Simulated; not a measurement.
## BAs, response to strain

Start from BAs in the zinc blende structure (space group F-43m, No. 216).

```
CELL_PARAMETERS angstrom
      0.00000     2.39193     2.39193
      2.39193     0.00000     2.39193
      2.39193     2.39193     0.00000
ATOMIC_POSITIONS crystal
  B  0.00000 0.00000 0.00000
  As 0.25000 0.25000 0.25000
```

Cartesian axes are those of the cell as printed.

Strains are applied to the cell and any free atomic positions relax.

The values are results of plane-wave PAW DFT at the r2SCAN level (unnamed code 500 eV), spin-orbit coupling left out, not measurements.

Candidates:
(a) uniaxial strain ε_zz = −2.00 %
(b) uniaxial strain ε_zz = −1.00 %
(c) uniaxial strain ε_zz = −1.50 %

Notes on the quantities. energy relative to the base: free energy F.

Q: Order them by energy relative to the base, lowest first.

A: (b) uniaxial strain ε_zz = −1.00 % (+1.2 meV/atom), (c) uniaxial strain ε_zz = −1.50 % (+2.8 meV/atom), (a) uniaxial strain ε_zz = −2.00 % (+5.0 meV/atom)

Stability against distortions was not tested.
